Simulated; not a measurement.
The parent structure is ZnO (space group P4_2/mnm, No. 136; a = 5.5156 Å, c = 3.2401 Å; a cell from a computed database, its experimental status unchecked).

Calculations: Kohn–Sham DFT with the PBEsol functional, run with PAW and 420 eV plane waves, no spin-orbit coupling and no spin polarisation.

Carriers are added at fixed cell with a uniform background; the Fermi–Dirac width is that of 300 K.

One change was made to it. Results:

The Fermi level relative to the doped band's edge (positive inside the band; to 0.05 eV) amounts to +2.30 eV; the gap between the host's bands falls by 0.12 eV to 0.58 eV; the gap character stays direct at Γ.

**Question.** Which of these changes matches the shifts?
A) electrons 5.0×10^21 cm⁻³
B) holes 1.0×10^22 cm⁻³
C) holes 3.0×10^21 cm⁻³
D) electrons 3.0×10^21 cm⁻³

**Answer.** A, electrons 5.0×10^21 cm⁻³. For comparison, the Fermi level from band edge in the other runs: electrons 3.0×10^21 cm⁻³ gives +1.85 eV; holes 1.0×10^22 cm⁻³ gives +0.45 eV; holes 3.0×10^21 cm⁻³ gives +0.30 eV.

Carriers are added with a uniform compensating background; total energy and stress of such cells depend on the potential's zero and are not compared; many-body gap narrowing is missing at this level. Stability against distortions was not tested, nor was magnetism, which heavy hole doping of oxygen 2p bands can cause. This is not the structure that ZnO has at room temperature and ambient pressure.
